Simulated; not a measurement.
**Energy of HgTe (space group No. 131) less that of zinc-blende HgTe, by level of theory**

No measured value is used here. The No. 131 phase is a hypothetical PtS-type cell, not a known form of HgTe.

Task: Put these levels in order of the energy of HgTe (space group No. 131) less that of zinc-blende HgTe that they give for HgTe, smallest first: PBE, PBE-D3(BJ), PBEsol.

Result: PBE (275 meV/atom), PBE-D3(BJ) (290 meV/atom), PBEsol (300 meV/atom)

Density-functional levels without +SOC have no spin–orbit coupling. Each level is taken at its own relaxed cell. The program's density-functional and Hartree–Fock values are scalar-relativistic unless marked +SOC, with PAW data made under PBE.
